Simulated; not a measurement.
Structures of equal composition on the (100) surface of rock-salt TaC: Mg on all Ta sites of the second plane; Mg on all Ta sites of the top plane. The slabs share one bottom face, and each structure is named by its start. These are constructed structures in small cells; real faces may alloy, dewet or reconstruct in larger ones, and not all known structures of the face are among them. Slabs of six atomic planes, Fermi-Dirac smearing of 0.1 eV. Bottom of the slabs: a bare face, its two planes held. Relaxed from the named starts with such symmetry as they have, on meshes of like density; energies extrapolated to zero smearing; no spin-orbit coupling, no U. Spin-polarised runs, if any, are marked in brackets, and their order is one that fits the cell; the others ran without spin.

Host crystal: rock-salt TaC, a metal or without a clear band gap (PBE).

The numbers are results of PBE (plane waves to 420 eV, PAW), not measurements.

Order them by energy per 1x1 cell (lowest first) at the level PBE.

Mg on all Ta sites of the second plane (0.000 eV), Mg on all Ta sites of the top plane (0.330 eV)
